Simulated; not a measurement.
A calculation on Hf₂N₂O (C2/m, No. 12, 15 atoms in the cell; start mp-755314) returned cohesive energy 8.58 eV/atom, band gap 1.87 eV.

Task: Which level of theory produced these numbers?
A) LDA
B) r²SCAN
C) PBEsol
D) r²SCAN+rVV10

Result: A, LDA

The others give: PBEsol 7.91 eV/atom, 1.91 eV; r²SCAN+rVV10 7.63 eV/atom, 2.36 eV; r²SCAN 7.43 eV/atom, 2.39 eV.

Unless a cell is named, each level is at its own relaxed cell (LDA 11.42, PBEsol 11.70, r²SCAN 11.85, r²SCAN+rVV10 11.76 Å³/atom).

Spin–orbit coupling is included only where a level's name says +SOC; with heavier elements it mostly lowers gaps and can invert bands. Density-functional gaps are differences of (generalised) Kohn–Sham levels.

Caveats: the relaxation could not lower the start's symmetry, so the cell can be a saddle point above a distorted one (PBEsol, r²SCAN+rVV10, r²SCAN, LDA). The program's density-functional and Hartree–Fock values are scalar-relativistic unless marked +SOC, with PAW data made under PBE.

A start named mp-… is a Materials Project structure, which need not be a measured phase.
